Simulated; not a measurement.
## Several settings converged on BaIF (P4/nmm, 6 atoms in the cell)

```yaml
crystal:
  lattice:
    - [4.72763, 0.00000, 0.00000]
    - [0.00000, 4.72763, 0.00000]
    - [0.00000, 0.00000, 8.04432]
  atoms:
    - { symbol: Ba, position: [0.00000, 0.50000, 0.83067] }
    - { symbol: Ba, position: [0.50000, 0.00000, 0.16933] }
    - { symbol: I, position: [0.50000, 0.00000, 0.65083] }
    - { symbol: I, position: [0.00000, 0.50000, 0.34917] }
    - { symbol: F, position: [0.50000, 0.50000, 0.00000] }
    - { symbol: F, position: [0.00000, 0.00000, 0.00000] }
```

Base method: LDA (PW92), default PAW files made with PBE (plane waves).

Base settings: basis.ecutwfc = 420 eV; kpoints.mp_grid.grid = 5 5 3; hamiltonian.xc = lda; hamiltonian.pseudopotentials = {kind: paw} (the program's default PAW files); scf.occupations.method = fermi_dirac; scf.occupations.width = 0.02 eV.

Core times come from one kind of shared machine, to one figure; runs under 30 s give none.

**Zone-centre phonons against the cutoff**

In this ladder: scf.occupations.method = fixed; scf.occupations.width = default; phonons.method = dfpt; phonons.dielectric = true; phonons.rigid_motions = translations.

The mesh stays at the base's, so the ladder's end is converged at best in this setting alone.

Frequencies are those of the unrelaxed cell, without the LO-TO term of polar crystals.

Only quantities that move along the ladder and can be compared are tabulated.

ε∞ and Born charges come from denser meshes that the program picks itself.

| basis.ecutwfc | highest zone-centre frequency (cm⁻¹) | lowest optical frequency (cm⁻¹) | largest Born charge (mean of the diagonal) (e) | mean ε∞ | core time / last (rough) |
|---|---|---|---|---|---|
| 210 eV | 194.8 | 22.1 | 2.757 | 3.710 | 0.6 |
| 295 eV | 222.0 | 53.3 | 2.797 | 3.731 | 0.6 |
| 420 eV | 217.2 | 51.6 | 2.795 | 3.734 | 1 |
| 505 eV | 217.3 | 51.6 | 2.795 | 3.734 | 1 |

Coarsest basis.ecutwfc that holds the mean ε∞ within 0.01 of the last step, with all finer ones: 295 eV; the step before is off by 0.024.

Coarsest basis.ecutwfc that holds the lowest optical frequency within 1 cm⁻¹ of the last step, with all finer ones: 420 eV; the step before is off by 1.7 cm⁻¹.

Coarsest basis.ecutwfc that holds the largest Born charge (mean of the diagonal) within 0.02 e of the last step, with all finer ones: 295 eV; the step before is off by 0.038 e.

**The force threshold of a relaxation**

On BaIF (P4mm, 6 atoms in the cell): one atom moved by 0.15 angstrom.

In this ladder: relax = atoms.

The mesh stays at the base's, so the ladder's end is converged at best in this setting alone.

Only quantities that move along the ladder and can be compared are tabulated.

```csv
relax.f_tol,free energy less the last step's (meV/atom),largest force left (eV/Å),relaxation steps
0.2 eV/Å,0.50,0.0922,3
0.1 eV/Å,0.52,0.0936,3
0.05 eV/Å,0.07,0.0482,4
0.02 eV/Å,0.00,0.0012,6
0.005 eV/Å,0.00,0.0008,6
0.001 eV/Å,0.00,0.0001,7
```

Coarsest relax.f_tol that holds the free energy within 0.1 meV/atom of the last step, with all finer ones: 0.05 eV/Å; the step before is off by 0.52 meV/atom.

Coarsest relax.f_tol that holds the largest force left within 0.01 eV/Å of the last step, with all finer ones: 0.02 eV/Å; the step before is off by 0.048 eV/Å.

Two neighbours can agree and both be off: 0.2 eV/Å and 0.1 eV/Å differ by 0.02 meV/atom in the free energy, yet lie about 0.52 meV/atom from the last step.

On the base run: the starting cell comes from a database of computed structures (which also holds hypothetical and non-ambient phases and stackings), without a prior relaxation at this level. Its lattice was rescaled by up to half a per cent. In the base run, with a pressure of about -4 GPa the cell is away from its equilibrium volume at this level.

Keys are those of the program.
